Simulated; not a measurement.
Worked sum: formation energy of AlN (wurtzite, P6₃mc) from the elements

We look at the formation energy of AlN (wurtzite, P6₃mc) from the elements. Reaction: Al (fcc) + 1/2 N2 (gas) → AlN (wurtzite). The sign is products less reactants. The value is per atom of the solid.

AlN (wurtzite, P6₃mc), 4 atoms in the cell, lattice held at the given values, atoms relaxed. Conventional cell: a = b = 3.1286 Å, c = 5.0170 Å, α = β = 90.00°, γ = 120.00°.

The program with PAW potentials; structures come from PBE relaxations, nuclei static, no net charge. The program runs with its PAW set soft_1. A dispersion term (D3(BJ), or D4 for r2SCAN) was computed beside these levels and is taken off wherever the name lacks it.

Total energies of the cells in eV, at zero smearing width. They compare only within one column; the weights balance every element.

```csv
cell,atoms,weight,PBE
AlN (wurtzite),4,+1,-1848.51929
Al (fcc),1,−2,-537.50448
N2 (gas),2,−1,-768.03289
```

PBE: (-1848.51929) − 2 × (-537.50448) − (-768.03289) = -5.477 eV; dividing by 4 atoms gives -1.37 eV/atom.

What follows from the PBE value: A formula unit of AlN has 2 atoms, so it forms with -1.3694 × 2 = -2.739 eV, or -264.3 kJ/mol at 96.485 kJ/mol per eV.
